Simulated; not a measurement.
# Several settings converged on CsPbCl3 (Pm-3m, 5 atoms in the cell)

```xyz
5
Lattice="5.6380 0.0000 0.0000 0.0000 5.6380 0.0000 0.0000 0.0000 5.6380" Properties=species:S:1:pos:R:3 pbc="T T T"
Cs     0.0000     0.0000     0.0000
Pb     2.8190     2.8190     2.8190
Cl     2.8190     0.0000     2.8190
Cl     0.0000     2.8190     2.8190
Cl     2.8190     2.8190     0.0000
```

Base method: PBE (plane waves, PAW).

Base settings: basis.ecutwfc = 420 eV; kpoints.mp_grid.grid = 5 5 5; hamiltonian.xc = pbe; hamiltonian.pseudopotentials = {kind: paw} (the program's default PAW files); scf.occupations.method = fermi_dirac; scf.occupations.width = 0.05 eV.

The count of work is k-points × plane waves × bands × iterations; it is no time. Core times come from one kind of shared machine, to one figure; runs under 30 s give none.

**Zone-centre phonons against the mesh**

In this ladder: scf.occupations.method = fixed; scf.occupations.width = default; phonons.method = dfpt; phonons.dielectric = true; phonons.rigid_motions = translations.

Frequencies are those of the unrelaxed cell, without the LO-TO term of polar crystals.

Only quantities that move along the ladder and can be compared are tabulated.

```tsv
kpoints.mp_grid.grid	highest zone-centre frequency (cm⁻¹)	lowest optical frequency (cm⁻¹)	core time / last (rough)
2 2 2	98.3	25.2	0.2
3 3 3	154.0	20.0	0.2
4 4 4	142.7	6.2	0.4
6 6 6	145.4	15.8	0.8
7 7 7	145.9	16.3	1
```

Coarsest kpoints.mp_grid.grid that holds the lowest optical frequency within 2 cm⁻¹ of the last step, with all finer ones: 6 6 6; the step before is off by 10 cm⁻¹.

Coarsest kpoints.mp_grid.grid that holds the highest zone-centre frequency within 5 cm⁻¹ of the last step, with all finer ones: 4 4 4, at about 0.4 of the last step's time; the step before is off by 8.1 cm⁻¹.

**The size of a vacancy's supercell**

On CsPbCl3 (Pm-3m, 10 atoms in the cell), and larger cells.

Steps: 2 x 1 x 1 supercell, one Cl atom taken out, nothing relaxed; 2 x 2 x 1 supercell, one Cl atom taken out, nothing relaxed; and so on, with the mesh thinned in proportion.

Only quantities that move along the ladder and can be compared are tabulated.

| atoms | energy of the cell with the vacancy less the whole one (holds the removed atom on the program's zero: only its change counts) (eV) | count of work / last |
|---|---|---|
| 10 | 1082.517 | 0.19 |
| 20 | 1082.527 | 0.56 |
| 40 | 1082.745 | 1.0 |

Smallest size that holds the energy of the cell with the vacancy less the whole one (holds the removed atom on the program's zero: only its change counts) within 0.1 eV: not settled: the last two steps still differ by 0.22 eV, over half the tolerance, so the ladder does not show it.

On the base run: the starting cell has typed, rounded lattice constants, without a prior relaxation at this level. Its lattice was rescaled by up to half a per cent. A gap is left out here, as mesh or smearing make it unsure.

Left out of this page: 1 run of the series stopped by limits of time or memory.

Keys are those of the program.
